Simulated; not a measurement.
**Cost against accuracy: kpoints.mp_grid.grid for Bi₂SeO₂ (I4/mmm, 5 atoms in the cell)**

```xyz
5
Lattice="-1.9163 1.9163 6.0321 1.9163 -1.9163 6.0321 1.9163 1.9163 -6.0321" Properties=species:S:1:pos:R:3 pbc="T T T"
Bi     0.0000     0.0000     4.2554
Bi     0.0000     0.0000     7.8087
Se     0.0000     0.0000     0.0000
O      1.9163     0.0000     3.0160
O      0.0000     1.9163     3.0160
```

Computed with PBE0, default PAW files made with PBE (plane waves).

Base settings: basis.ecutwfc = 30.9 Ry; kpoints.mp_grid.grid = 4 4 4; hamiltonian.xc = pbe0; hamiltonian.pseudopotentials = {kind: paw} (the program's default PAW files); scf.occupations.method = gaussian; scf.occupations.width = 0.0037 Ry.

Misses are taken against the tightest run, 6 6 6, which need not be fully converged itself. The energy is the free energy per atom.

Core times come from one kind of shared machine and are given to one figure; runs under 30 s give none.

The starting cell comes from a database of computed structures (which also holds hypothetical and non-ambient phases and stackings), without a prior relaxation at this level. Its lattice was rescaled by a random factor within 2.5 % of one. In the base run, with a pressure of about 4 GPa the cell is away from its equilibrium volume at this level. The program's pressure includes its estimate of the finite-basis (Pulay) stress.

The runs (kpoints.mp_grid.grid): 2 2 2 | 3 3 3 | 4 4 4 | 6 6 6.

Task: Which is the coarsest setting among those run that, with all tighter ones, holds the energy within 20 meV/atom of the reference, and what does it save?

Result: 3 3 3, off by 7.0 meV/atom; it needs about 0.07 of the reference's time.

```tsv
kpoints.mp_grid.grid	energy less reference (meV/atom)	pressure less reference (GPa)	largest difference in the force on any atom (eV/Å)	core time / reference (rough)
2 2 2	132.88	1.80	0.505	–
3 3 3	6.99	-0.32	0.152	0.07
4 4 4	6.71	0.02	0.036	0.1
6 6 6	0.00	0.00	0.000	1
```

The last two settings still differ by 6.7 meV/atom, so the table cannot show that the reference is converged.

Keys are those of the program.
